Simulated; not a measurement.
Consider SnO₂ in the rutile structure (space group P4_2/mnm, No. 136; a = 4.769 Å, c = 3.211 Å). Axes: x, y, z lie along a, b, c of the conventional cell.

Calculations: Kohn–Sham DFT with the PBEsol functional, run with PAW and 420 eV plane waves, no SOC, earlier PAW set.

Strains are applied to the cell and any free atomic positions relax; under biaxial strain the out-of-plane vector relaxes too.

One change was made to it. Results:

The band gap grows by 0.18 eV, from 0.92 eV to 1.10 eV; the electron mass goes from 0.17 mₑ along c, 0.19 mₑ across (at Γ) to 0.17 mₑ along c, 0.19 mₑ across (at Γ).

What was done to the base?
A) isotropic strain −3.10 %
B) biaxial strain −1.91 %, plane normal [001], relaxed out of plane
C) isotropic strain −1.53 %

B, biaxial strain −1.91 %, plane normal [001], relaxed out of plane. For comparison, the band gap in the other runs: isotropic strain −1.53 % gives 1.44 eV; isotropic strain −3.10 % gives 2.01 eV.

Masses are band curvatures over ±0.01 Å⁻¹ around the edge. Whether these cells are dynamically stable was not tested.
